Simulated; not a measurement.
Base system: CsPbBr3 in the cubic perovskite structure (space group Pm-3m, No. 221; a = 6.003 Å). Axes: x, y, z lie along the cube axes.

Modification: compressive biaxial strain of 2.40 % in the plane normal to [001], as in epitaxy on a mismatched substrate; the out-of-plane cell vector and the atoms relax.

Method: PBE (PAW, without spin-orbit coupling).

**Question.** Give the band edges at the high-symmetry points of the new zone, measured from its valence-band maximum.

**Answer.** 
```tsv
point	valence edge (eV)	conduction edge (eV)
Γ	-1.91	3.09
X	-1.30	2.65
M	-0.55	2.15
Z	-1.49	2.55
R	-0.73	2.05
A	0.00	1.48
```

The gap is 1.48 eV, direct at A.

With Pb present, leaving out spin-orbit coupling can change the band edges. No phonon test of stability was made. Many cubic perovskites are stable only at high temperature; tilts and polar distortions were not tested. This is not the structure that CsPbBr3 has at room temperature and ambient pressure. Labels are those of the standard path for the cell's own space group.
